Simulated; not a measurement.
Structure of liquid or glassy (it is in mid-quench) Ti2Si24O52 (periodic cell): The frame is taken from the quench, at a set temperature of 2175 K (mean kinetic temperature of the ramp that ends there 2210 K), run with the CHGNet potential and a short-range wall. O atoms were pushed apart under 1.9 Å during the dynamics, to hinder bonds among them. The volume is set by the preparation, not predicted. It is a model cell: composition and starting density were chosen by hand, and all elements were melted together. The stretch lasted under a few ps.

```
CELL_PARAMETERS angstrom
     10.38026     0.00000     0.00000
      0.00000    10.38026     0.00000
      0.00000     0.00000    10.38026
ATOMIC_POSITIONS crystal
  Ti 0.38119 0.54943 0.74631
  Ti 0.16983 0.86117 0.31641
  Si 0.62977 0.30589 0.77021
  Si 0.87804 0.92584 0.23555
  Si 0.84983 0.75751 0.61314
  Si 0.09104 0.96340 0.01240
  Si 0.48260 0.37831 0.29761
  Si 0.20473 0.43651 0.36097
  Si 0.47638 0.74051 0.01108
  Si 0.21514 0.18657 0.15014
  Si 0.88747 0.34222 0.88304
  Si 0.24827 0.09413 0.63249
  Si 0.20563 0.71126 0.10489
  Si 0.77882 0.19700 0.13680
  Si 0.10598 0.54532 0.88010
  Si 0.71145 0.48014 0.27852
  Si 0.75176 0.72266 0.11033
  Si 0.02740 0.28934 0.61033
  Si 0.52295 0.15876 0.52879
  Si 0.58942 0.88187 0.52445
  Si 0.93176 0.77801 0.87142
  Si 0.35587 0.72322 0.54772
  Si 0.01384 0.00526 0.52221
  Si 0.40943 0.89613 0.76876
  Si 0.50014 0.24489 0.02149
  Si 0.94773 0.51838 0.45639
  O  0.48335 0.77007 0.47095
  O  0.60913 0.80304 0.08098
  O  0.08320 0.13156 0.04674
  O  0.20647 0.87044 0.05345
  O  0.87646 0.72688 0.00702
  O  0.94681 0.90362 0.61490
  O  0.83004 0.50558 0.36210
  O  0.87297 0.24740 0.01109
  O  0.36192 0.18495 0.06126
  O  0.55730 0.01466 0.45652
  O  0.62845 0.17370 0.07951
  O  0.22695 0.78714 0.46005
  O  0.78264 0.80412 0.25753
  O  0.57991 0.49348 0.34468
  O  0.93774 0.43078 0.60037
  O  0.43119 0.89993 0.93589
  O  0.33742 0.75032 0.70524
  O  0.36962 0.71246 0.12695
  O  0.98876 0.44897 0.90701
  O  0.13981 0.18964 0.69062
  O  0.53235 0.44124 0.70646
  O  0.12896 0.57556 0.03431
  O  0.06494 0.49159 0.35043
  O  0.50904 0.23633 0.38105
  O  0.74475 0.33556 0.21962
  O  0.33036 0.56972 0.56824
  O  0.81361 0.07618 0.22268
  O  0.03257 0.68150 0.81955
  O  0.52017 0.24252 0.86386
  O  0.28550 0.97386 0.71502
  O  0.73816 0.79891 0.51397
  O  0.95103 0.27838 0.76437
  O  0.22447 0.07163 0.25151
  O  0.80266 0.75417 0.77352
  O  0.09647 0.72360 0.22732
  O  0.96642 0.95852 0.10876
  O  0.71662 0.57091 0.15481
  O  0.20819 0.51760 0.78107
  O  0.96997 0.17746 0.52860
  O  0.35751 0.46675 0.34360
  O  0.73940 0.38909 0.84295
  O  0.93966 0.67826 0.50635
  O  0.62098 0.21749 0.64070
  O  0.01597 0.91104 0.86729
  O  0.45081 0.62420 0.91080
  O  0.37907 0.15384 0.58743
  O  0.97349 0.94572 0.36862
  O  0.16734 0.01294 0.51222
  O  0.17196 0.34933 0.50007
  O  0.47989 0.37863 0.13839
  O  0.18522 0.31565 0.24471
  O  0.53988 0.88439 0.68138
```

These are PBE, scalar-relativistic without spin-orbit coupling (plane waves to 420 eV, PAW) values and carry that method's errors. Sampling: the zone centre alone; Fermi-Dirac width 0.1 eV; no spin polarisation.

### Question
What static pressure (without the ions' kinetic part) does the frame have on this sampling and cutoff?

### Answer
-4.09 GPa

### Question
What forces act on the atoms?

### Answer

```json
[
 {"atom": "Ti1", "Fx": "2.15", "Fy": "-0.90", "Fz": "-1.17"},
 {"atom": "Ti2", "Fx": "-0.70", "Fy": "3.67", "Fz": "1.09"},
 {"atom": "Si3", "Fx": "-3.77", "Fy": "4.18", "Fz": "-1.66"},
 {"atom": "Si4", "Fx": "0.97", "Fy": "4.12", "Fz": "0.33"},
 {"atom": "Si5", "Fx": "2.30", "Fy": "2.89", "Fz": "-0.07"},
 {"atom": "Si6", "Fx": "-4.03", "Fy": "3.89", "Fz": "-1.28"},
 {"atom": "Si7", "Fx": "-1.00", "Fy": "-0.72", "Fz": "0.34"},
 {"atom": "Si8", "Fx": "0.54", "Fy": "-7.28", "Fz": "1.86"},
 {"atom": "Si9", "Fx": "-0.67", "Fy": "3.00", "Fz": "-0.77"},
 {"atom": "Si10", "Fx": "-0.17", "Fy": "0.32", "Fz": "-0.53"},
 {"atom": "Si11", "Fx": "-0.72", "Fy": "-2.47", "Fz": "0.79"},
 {"atom": "Si12", "Fx": "-3.69", "Fy": "1.92", "Fz": "-1.59"},
 {"atom": "Si13", "Fx": "-0.68", "Fy": "-1.57", "Fz": "-1.33"},
 {"atom": "Si14", "Fx": "-2.00", "Fy": "4.26", "Fz": "-1.64"},
 {"atom": "Si15", "Fx": "-5.58", "Fy": "2.49", "Fz": "2.39"},
 {"atom": "Si16", "Fx": "2.45", "Fy": "-2.90", "Fz": "-3.39"},
 {"atom": "Si17", "Fx": "-1.20", "Fy": "-0.88", "Fz": "1.79"},
 {"atom": "Si18", "Fx": "2.03", "Fy": "1.63", "Fz": "2.85"},
 {"atom": "Si19", "Fx": "-0.40", "Fy": "1.74", "Fz": "-3.10"},
 {"atom": "Si20", "Fx": "0.57", "Fy": "-4.22", "Fz": "1.72"},
 {"atom": "Si21", "Fx": "-1.43", "Fy": "0.91", "Fz": "-0.98"},
 {"atom": "Si22", "Fx": "-2.36", "Fy": "-0.90", "Fz": "-1.22"},
 {"atom": "Si23", "Fx": "-2.34", "Fy": "3.50", "Fz": "-1.05"},
 {"atom": "Si24", "Fx": "-0.52", "Fy": "-2.23", "Fz": "2.26"},
 {"atom": "Si25", "Fx": "-0.04", "Fy": "0.38", "Fz": "3.75"},
 {"atom": "Si26", "Fx": "0.83", "Fy": "0.72", "Fz": "2.62"},
 {"atom": "O27", "Fx": "0.57", "Fy": "0.84", "Fz": "0.22"},
 {"atom": "O28", "Fx": "1.00", "Fy": "-2.59", "Fz": "-1.19"},
 {"atom": "O29", "Fx": "4.60", "Fy": "-0.79", "Fz": "-0.46"},
 {"atom": "O30", "Fx": "0.02", "Fy": "-2.07", "Fz": "0.35"},
 {"atom": "O31", "Fx": "-2.51", "Fy": "0.09", "Fz": "2.59"},
 {"atom": "O32", "Fx": "-1.08", "Fy": "-1.15", "Fz": "0.51"},
 {"atom": "O33", "Fx": "1.22", "Fy": "0.86", "Fz": "2.19"},
 {"atom": "O34", "Fx": "-1.50", "Fy": "-0.45", "Fz": "1.18"},
 {"atom": "O35", "Fx": "-2.27", "Fy": "-0.36", "Fz": "0.04"},
 {"atom": "O36", "Fx": "0.86", "Fy": "1.47", "Fz": "0.98"},
 {"atom": "O37", "Fx": "0.28", "Fy": "-0.47", "Fz": "-0.52"},
 {"atom": "O38", "Fx": "1.66", "Fy": "-0.94", "Fz": "-0.38"},
 {"atom": "O39", "Fx": "0.90", "Fy": "-0.26", "Fz": "-2.80"},
 {"atom": "O40", "Fx": "-1.57", "Fy": "-0.37", "Fz": "1.63"},
 {"atom": "O41", "Fx": "1.19", "Fy": "0.99", "Fz": "-3.84"},
 {"atom": "O42", "Fx": "0.26", "Fy": "-2.60", "Fz": "-3.16"},
 {"atom": "O43", "Fx": "1.66", "Fy": "0.92", "Fz": "1.05"},
 {"atom": "O44", "Fx": "-2.22", "Fy": "-0.34", "Fz": "0.49"},
 {"atom": "O45", "Fx": "1.06", "Fy": "2.28", "Fz": "1.17"},
 {"atom": "O46", "Fx": "2.07", "Fy": "-0.27", "Fz": "-0.10"},
 {"atom": "O47", "Fx": "-1.26", "Fy": "0.04", "Fz": "1.63"},
 {"atom": "O48", "Fx": "3.41", "Fy": "3.37", "Fz": "1.15"},
 {"atom": "O49", "Fx": "-2.07", "Fy": "3.31", "Fz": "0.15"},
 {"atom": "O50", "Fx": "-0.04", "Fy": "1.48", "Fz": "0.90"},
 {"atom": "O51", "Fx": "0.38", "Fy": "-1.51", "Fz": "-0.04"},
 {"atom": "O52", "Fx": "1.12", "Fy": "0.50", "Fz": "0.39"},
 {"atom": "O53", "Fx": "-0.36", "Fy": "-1.43", "Fz": "1.23"},
 {"atom": "O54", "Fx": "2.92", "Fy": "-3.42", "Fz": "-0.42"},
 {"atom": "O55", "Fx": "-0.13", "Fy": "0.13", "Fz": "1.32"},
 {"atom": "O56", "Fx": "1.38", "Fy": "-1.04", "Fz": "2.75"},
 {"atom": "O57", "Fx": "-4.40", "Fy": "2.25", "Fz": "0.31"},
 {"atom": "O58", "Fx": "0.07", "Fy": "-2.12", "Fz": "-2.51"},
 {"atom": "O59", "Fx": "-0.06", "Fy": "-3.81", "Fz": "1.34"},
 {"atom": "O60", "Fx": "1.39", "Fy": "0.36", "Fz": "-2.46"},
 {"atom": "O61", "Fx": "2.62", "Fy": "1.07", "Fz": "-0.21"},
 {"atom": "O62", "Fx": "-0.67", "Fy": "-3.44", "Fz": "1.42"},
 {"atom": "O63", "Fx": "0.70", "Fy": "3.73", "Fz": "-2.62"},
 {"atom": "O64", "Fx": "3.98", "Fy": "-1.89", "Fz": "-1.74"},
 {"atom": "O65", "Fx": "-1.90", "Fy": "-5.77", "Fz": "-2.72"},
 {"atom": "O66", "Fx": "-1.73", "Fy": "0.15", "Fz": "-0.11"},
 {"atom": "O67", "Fx": "-0.12", "Fy": "-0.82", "Fz": "-0.17"},
 {"atom": "O68", "Fx": "0.00", "Fy": "-2.09", "Fz": "1.29"},
 {"atom": "O69", "Fx": "0.60", "Fy": "-1.36", "Fz": "-1.24"},
 {"atom": "O70", "Fx": "0.91", "Fy": "1.57", "Fz": "2.87"},
 {"atom": "O71", "Fx": "0.27", "Fy": "0.16", "Fz": "-0.84"},
 {"atom": "O72", "Fx": "2.18", "Fy": "0.73", "Fz": "-0.63"},
 {"atom": "O73", "Fx": "1.26", "Fy": "-0.70", "Fz": "-0.37"},
 {"atom": "O74", "Fx": "0.83", "Fy": "0.40", "Fz": "0.19"},
 {"atom": "O75", "Fx": "-0.34", "Fy": "0.32", "Fz": "0.40"},
 {"atom": "O76", "Fx": "0.77", "Fy": "-1.44", "Fz": "-0.99"},
 {"atom": "O77", "Fx": "0.68", "Fy": "-0.56", "Fz": "-1.89"},
 {"atom": "O78", "Fx": "0.88", "Fy": "1.45", "Fz": "-0.32"}
]
```
(forces in eV/Å)
